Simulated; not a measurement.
Surface: C(100) 2x1 dimer surface, 2 rows of 3 dimers, 6 layers, bottom layer H-capped and fixed, every top atom capped by H; cell 10.1 x 7.5 Å; about 4 Å thick over the host's atoms, 24 atoms held. Method: PBE-D3(BJ) (plane waves to 420 eV, PAW). Sampling: 1x2x1 k points. The slab states were run without spin polarisation. Results hold for this slab, coverage and mesh. All energies are electronic energies at 0 K, without vibrations. Each state was relaxed from one prepared geometry.

One B2H6 a cell is brought to C(100)-2x1:H. Relaxed result near the molecule:

```
atom   x (Å)  y (Å)   z (Å)
-----  -----  -----  ------
C(48)  6.093  0.628   6.356
C(49)  7.739  0.628   6.355
H(62)  8.173  0.622   7.366
H(63)  5.661  0.623   7.366
C(64)  6.093  3.144   6.356
C(65)  7.740  3.144   6.357
H(78)  8.170  3.149   7.368
H(79)  5.661  3.151   7.366
B(a0)  6.115  2.277  10.000
B(a1)  7.585  1.327  10.037
H(a2)  6.801  1.767  11.007
H(a3)  6.902  1.841   9.036
H(a4)  6.189  3.471  10.046
H(a5)  5.060  1.716   9.924
H(a6)  8.642  1.884  10.110
H(a7)  7.507  0.133   9.986
```

**Question.** What is the adsorption energy against the free B2H6 and the slab before, and how much of it is dispersion?

**Answer.** -0.22 eV (negative: bound); the D3 term gives -0.23 eV of it. Its closest contacts to the rest of the cell: H(a3)...H(63) 2.41 Å, H(a3)...H(62) 2.43 Å, H(a3)...H(79) 2.46 Å.
